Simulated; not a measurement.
```yaml
crystal:
  lattice:
    - [10.93569, 0.00000, 0.00000]
    - [-5.46784, 9.47058, 0.00000]
    - [0.00000, 0.00000, 26.83000]
  atoms:
    - { symbol: B, position: [0.24559, 0.96493, 0.33675] }
    - { symbol: B, position: [0.19293, 0.54386, 0.33653] }
    - { symbol: B, position: [0.35093, 0.80707, 0.33653] }
    - { symbol: B, position: [0.50877, 0.07014, 0.33631] }
    - { symbol: B, position: [0.14034, 0.12278, 0.33652] }
    - { symbol: B, position: [0.29831, 0.38603, 0.33661] }
    - { symbol: B, position: [0.45614, 0.64907, 0.33653] }
    - { symbol: B, position: [0.61397, 0.91229, 0.33661] }
    - { symbol: B, position: [0.40352, 0.22806, 0.33679] }
    - { symbol: B, position: [0.56137, 0.49123, 0.33631] }
    - { symbol: B, position: [0.71934, 0.75441, 0.33675] }
    - { symbol: B, position: [0.87722, 0.01756, 0.33652] }
    - { symbol: B, position: [0.66667, 0.33333, 0.33692] }
    - { symbol: B, position: [0.82455, 0.59648, 0.33679] }
    - { symbol: B, position: [0.98244, 0.85966, 0.33652] }
    - { symbol: B, position: [0.77194, 0.17545, 0.33679] }
    - { symbol: B, position: [0.92986, 0.43863, 0.33631] }
    - { symbol: B, position: [0.08771, 0.70169, 0.33661] }
    - { symbol: B, position: [0.03507, 0.28066, 0.33675] }
    - { symbol: N, position: [0.22807, 0.82457, 0.33692] }
    - { symbol: N, position: [0.17543, 0.40350, 0.33692] }
    - { symbol: N, position: [0.33333, 0.66667, 0.33688] }
    - { symbol: N, position: [0.49118, 0.92984, 0.33569] }
    - { symbol: N, position: [0.12274, 0.98240, 0.33630] }
    - { symbol: N, position: [0.28070, 0.24562, 0.33690] }
    - { symbol: N, position: [0.43866, 0.50882, 0.33569] }
    - { symbol: N, position: [0.59650, 0.77193, 0.33692] }
    - { symbol: N, position: [0.38601, 0.08773, 0.33663] }
    - { symbol: N, position: [0.54381, 0.35088, 0.33668] }
    - { symbol: N, position: [0.70173, 0.61399, 0.33663] }
    - { symbol: N, position: [0.85967, 0.87726, 0.33630] }
    - { symbol: N, position: [0.64912, 0.19293, 0.33668] }
    - { symbol: N, position: [0.80707, 0.45619, 0.33668] }
    - { symbol: N, position: [0.96492, 0.71930, 0.33690] }
    - { symbol: N, position: [0.75438, 0.03508, 0.33690] }
    - { symbol: N, position: [0.91227, 0.29827, 0.33663] }
    - { symbol: N, position: [0.07016, 0.56134, 0.33569] }
    - { symbol: N, position: [0.01760, 0.14033, 0.33630] }
    - { symbol: Se, position: [0.95211, 0.19055, 0.46450] }
    - { symbol: Se, position: [0.09546, 0.61946, 0.46475] }
    - { symbol: Se, position: [0.23844, 0.04789, 0.46450] }
    - { symbol: Se, position: [0.38054, 0.47600, 0.46475] }
    - { symbol: Se, position: [0.52400, 0.90454, 0.46475] }
    - { symbol: Se, position: [0.66667, 0.33333, 0.46461] }
    - { symbol: Se, position: [0.80945, 0.76156, 0.46450] }
    - { symbol: In, position: [0.00000, 0.00000, 0.51030] }
    - { symbol: In, position: [0.14257, 0.42845, 0.51058] }
    - { symbol: In, position: [0.28588, 0.85743, 0.51058] }
    - { symbol: In, position: [0.42859, 0.28570, 0.51058] }
    - { symbol: In, position: [0.57155, 0.71412, 0.51058] }
    - { symbol: In, position: [0.71430, 0.14289, 0.51058] }
    - { symbol: In, position: [0.85711, 0.57141, 0.51058] }
    - { symbol: In, position: [0.00000, 0.00000, 0.61473] }
    - { symbol: In, position: [0.14251, 0.42844, 0.61495] }
    - { symbol: In, position: [0.28593, 0.85749, 0.61495] }
    - { symbol: In, position: [0.42865, 0.28567, 0.61495] }
    - { symbol: In, position: [0.57156, 0.71407, 0.61495] }
    - { symbol: In, position: [0.71433, 0.14298, 0.61495] }
    - { symbol: In, position: [0.85702, 0.57135, 0.61495] }
    - { symbol: Se, position: [0.95231, 0.19021, 0.66098] }
    - { symbol: Se, position: [0.09531, 0.61927, 0.66094] }
    - { symbol: Se, position: [0.23790, 0.04769, 0.66098] }
    - { symbol: Se, position: [0.38073, 0.47605, 0.66094] }
    - { symbol: Se, position: [0.52395, 0.90469, 0.66094] }
    - { symbol: Se, position: [0.66667, 0.33333, 0.66108] }
    - { symbol: Se, position: [0.80979, 0.76210, 0.66098] }
```

Method: PBE+D3(BJ) (plane waves to 420 eV, PAW). No spin–orbit coupling; PBE gaps are too small against experiment. Its k-point mesh 3×3×1, Fermi–Dirac width 0.01 eV. A dipole correction is on.

Problem. Name the layers and their stacking, and give its binding, gap and band alignment.

Solution. InSe (√7×√7) on hBN (√19×√19), twisted by 197.5° (layers strained to one cell).
The step of the vacuum level across the stack (top less bottom) is +0.19 eV and the in-plane strain of InSe against the same sheet relaxed alone comes out as +2.6 %. The interaction energy of the frozen layers comes out as -14.0 meV/Å². The interaction energy without the D3 term at this geometry is +2.5 meV/Å² and the PBE gap over the mesh and listed points off it is 1.17 eV. The valence and conduction edges under the vacuum level of the lower face is 5.65 and 4.48 eV, the valence and conduction offsets, upper less lower, from the shift of the potential inside the sheets comes out as +0.17 and -3.33 eV and the pair of offsets from the separate layers' vacuum levels is -0.04 and -3.54 eV. The alignment is type I (straddling).
